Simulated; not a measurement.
# A computed series for ZrSe2: thickness series

Take ZrSe2 in the CdI2 type structure (space group P-3m1, No. 164; a = 3.789 Å, c = 6.182 Å; layered, stacked along the Cartesian z axis) as the base.

Free-standing slabs (3 atom(s) a layer) normal to the stacking axis with 15 Å of vacuum; in-plane cell relaxed.

All numbers come from an electronic-structure code, r2SCAN+rVV10, PAW, cutoff 500 eV, without spin-orbit coupling.

Notes on the quantities. excess energy per area of both faces: slab less bulk energy over the cell's area: twice a surface energy.

```json
[
 {"variant": "base", "excess energy per area of both faces": "–", "smallest direct gap": "1.34 eV", "thickness between the outermost nuclei": "–"},
 {"variant": "1 layer", "excess energy per area of both faces": "0.30 J/m²", "smallest direct gap": "1.44 eV", "thickness between the outermost nuclei": "3.13 Å"},
 {"variant": "2 layers", "excess energy per area of both faces": "0.32 J/m²", "smallest direct gap": "1.41 eV", "thickness between the outermost nuclei": "9.34 Å"},
 {"variant": "3 layers", "excess energy per area of both faces": "0.32 J/m²", "smallest direct gap": "1.39 eV", "thickness between the outermost nuclei": "15.52 Å"}
]
```

The excess energy carries the mismatch between the slab's and the bulk's meshes. Whether these cells are dynamically stable was not tested.
